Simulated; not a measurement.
Data:

```xyz
4
Lattice="3.5699 0.0000 0.0000 0.0000 5.0497 0.0000 -0.0018 0.0000 5.0483" Properties=species:S:1:pos:R:3 pbc="T T T"
Rb     0.0027     1.2624     1.2621
H      1.7846     1.2624     3.7860
Rb     3.5655     3.7873     3.7862
H      1.7836     3.7873     1.2623
```

No spin polarisation.

Computed with r2SCAN (PAW; 500 eV plane waves; no spin-orbit coupling). Settings: 9×7×7 k-points, 0.05 eV Fermi–Dirac smearing.

**Question.** Predict the gap character, hole mass and band gap.

**Answer.** The gap character is direct at Y₂ in this cell's own zone, but only through folding: the cell is a doubled CsCl-type cell, and in the two-atom primitive cell the gap is indirect, from R to X. The hole mass (principal values) is 0.54 mₑ and the band gap is 2.94 eV.

This is RbH in the CsCl-type structure, not the rock-salt structure that it has at ambient pressure. Masses are band curvatures over ±0.01 Å⁻¹ around the edge. Each relaxation kept the symmetry of its starting cell; stability was not tested.
